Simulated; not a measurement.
BeF2 (P3₁21, No. 152): bulk modulus by level of theory

No measured value is used here.

```csv
level (code),value (GPa),cell (Å³/atom)
LDA,25.6,10.19
PBEsol,17.5,11.34
r²SCAN,[?],10.83
```

Problem. Fill in the missing entries.

Solution. 
- r²SCAN, value (GPa): 23.9

Each level is taken at its own relaxed cell. Cutoffs differ between the levels. The program's density-functional and Hartree–Fock values are scalar-relativistic unless marked +SOC, with PAW data made under PBE.
